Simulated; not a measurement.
Starting structure for a 2x2 cell of the 1x1 (111) surface of fcc Al, relaxed from a rattled start.

```yaml
crystal:
  lattice:
    - [5.71619, 0.00000, 0.00000]
    - [-2.85810, 4.95037, 0.00000]
    - [0.00000, 0.00000, 26.50000]
  atoms:
    - { symbol: Al, position: [0.16667, 0.33333, 0.36842] }
    - { symbol: Al, position: [0.16667, 0.83333, 0.36842] }
    - { symbol: Al, position: [0.66667, 0.33333, 0.36842] }
    - { symbol: Al, position: [0.66667, 0.83333, 0.36842] }
    - { symbol: Al, position: [0.33333, 0.16667, 0.45674] }
    - { symbol: Al, position: [0.33333, 0.66667, 0.45674] }
    - { symbol: Al, position: [0.83333, 0.16667, 0.45674] }
    - { symbol: Al, position: [0.83333, 0.66667, 0.45674] }
    - { symbol: Al, position: [0.96675, 0.98092, 0.54293] }
    - { symbol: Al, position: [0.99739, 0.50216, 0.54367] }
    - { symbol: Al, position: [0.51291, 0.98877, 0.54255] }
    - { symbol: Al, position: [0.52113, 0.50653, 0.54451] }
    - { symbol: Al, position: [0.15385, 0.31669, 0.63190] }
    - { symbol: Al, position: [0.16142, 0.82094, 0.63029] }
    - { symbol: Al, position: [0.66127, 0.32379, 0.63140] }
    - { symbol: Al, position: [0.66768, 0.83369, 0.63063] }
```

The numbers are results of PBE (plane waves to 420 eV, PAW), not measurements.

Set-up: 16 atoms, 7.0 Å thick at the start (thin: gaps and levels are the slab's own); mesh 6x6x1; 0.1 eV smearing; dipole correction on; 8 atoms held, the rest relaxed; no symmetry held; no spin, no spin-orbit, no U. Held atoms (counted from 1): 1, 2, 3, 4, 5, 6, 7, 8.

Which atoms move most when this structure relaxes, how far, and what energy is gained?

the energy falls by 0.22 eV. Moves over a fifth of the largest (Å, atoms counted from 1):

```
atom     Δx     Δy     Δz
----  -----  -----  -----
Al9    0.13   0.09   0.01
Al11  -0.11   0.05   0.02
Al12  -0.10  -0.03  -0.03
Al13   0.03   0.08  -0.01
Al14  -0.01   0.06   0.03
Al15   0.00   0.05   0.00
```

Path of the relaxation:

```
step  E − E_final (eV)  largest force component (eV/Å)
----  ----------------  ------------------------------
1                0.224                           1.076
2                0.012                           0.216
3                0.000                           0.006
4                0.000                           0.006
```
